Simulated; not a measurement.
Consider interstitial Cu in MgS (Fm-3m), charge state +1. Method: PBE, PAW (plane waves to 420 eV).

Cell of 64 host sites held at the relaxed PBE lattice; the Γ point alone; Fermi-Dirac width 0.01 eV, spin-restricted; finite-size errors left in. Energies are static. The charge state is imposed; whether it is stable for some Fermi level was not computed. Sites that were not tried may lie lower.

Barriers: single points on a 2×2×2 k-point mesh shifted by half a step at the bands' geometries.

Relaxed starting cell (atoms counted from 1):

```xyz
65
Lattice="10.4594 0.0000 0.0000 0.0000 10.4594 0.0000 0.0000 0.0000 10.4594" Properties=species:S:1:pos:R:3 pbc="T T T"
Mg    -0.0063    -0.0055     0.0014
Mg    -0.0282    -0.0274     5.2371
Mg    -0.0284     5.2302    -0.0207
Mg    -0.0027     5.2294     5.2362
Mg     5.2293    -0.0278    -0.0208
Mg     5.2286    -0.0019     5.2361
Mg     5.2285     5.2292     0.0050
Mg     5.4015     5.4023     5.4095
S      2.6151     0.0052     0.0121
S      2.6081    -0.0341     5.2387
S      2.6079     5.2318    -0.0274
S      2.5925     5.2475     5.2544
S      7.8391     0.0007     0.0077
S      7.8346     0.0053     5.2317
S      7.8347     5.2248     0.0121
S      7.8742     5.2319     5.2388
Mg    -0.0025     2.6113     2.6181
Mg    -0.0282     2.6105     7.8750
Mg    -0.0283     7.8682     2.6174
Mg    -0.0063     7.8462     7.8531
Mg     5.4019     2.4377     2.4448
Mg     5.2286     2.6113     7.8492
Mg     5.2285     7.8422     2.6183
Mg     5.2294     7.8683     7.8752
S      2.5924     2.5930     2.5997
S      2.6081     2.6089     7.8817
S      2.6080     7.8748     2.6158
S      2.6150     7.8354     7.8422
S      7.8744     2.6086     2.6157
S      7.8346     2.6158     7.8421
S      7.8347     7.8353     2.6227
S      7.8392     7.8399     7.8468
Mg     2.6106    -0.0020     2.6183
Mg     2.6096    -0.0274     7.8750
Mg     2.4374     5.4021     2.4455
Mg     2.6105     5.2294     7.8495
Mg     7.8676    -0.0277     2.6174
Mg     7.8454    -0.0055     7.8530
Mg     7.8419     5.2293     2.6182
Mg     7.8675     5.2302     7.8751
S      0.0047     0.0054     2.6226
S     -0.0001     0.0007     7.8469
S     -0.0353     5.2316     2.6159
S      0.0046     5.2249     7.8421
S      5.2309    -0.0348     2.6158
S      5.2242     0.0054     7.8421
S      5.2474     5.2479     2.5994
S      5.2309     5.2316     7.8822
Mg     2.6105     2.6113     0.0047
Mg     2.4380     2.4389     5.4088
Mg     2.6096     7.8681    -0.0206
Mg     2.6106     7.8426     5.2363
Mg     7.8676     2.6104    -0.0209
Mg     7.8420     2.6113     5.2362
Mg     7.8453     7.8461     0.0014
Mg     7.8675     7.8682     5.2371
S      0.0046     2.6157     0.0121
S     -0.0350     2.6089     5.2386
S     -0.0001     7.8400     0.0076
S      0.0046     7.8354     5.2318
S      5.2311     2.6087    -0.0276
S      5.2472     2.5929     5.2545
S      5.2241     7.8353     0.0122
S      5.2311     7.8749     5.2387
Cu     3.9205     3.9205     3.9266
```
Cell charge +1.

End state 1 differs by these moves (Å; atoms that move under 0.08 Å are left out):

```tsv
atom	element	Δx	Δy	Δz
8	Mg	-0.35	0.00	0.00
21	Mg	-0.35	0.00	0.00
35	Mg	0.18	-0.17	0.17
39	Mg	0.18	0.17	-0.17
50	Mg	0.18	0.17	-0.17
54	Mg	0.18	-0.17	0.17
65	Cu	2.61	0.00	0.00
```

**Question.** Estimate the forward and backward barriers to end state 1 that PBE, PAW returns for this input.

**Answer.** forward 1.14 eV, backward 1.14 eV; at the saddle point atom 65 has neighbours 2 Mg at 2.42; 2 S at 2.10 Å. The program found a first-order saddle point.
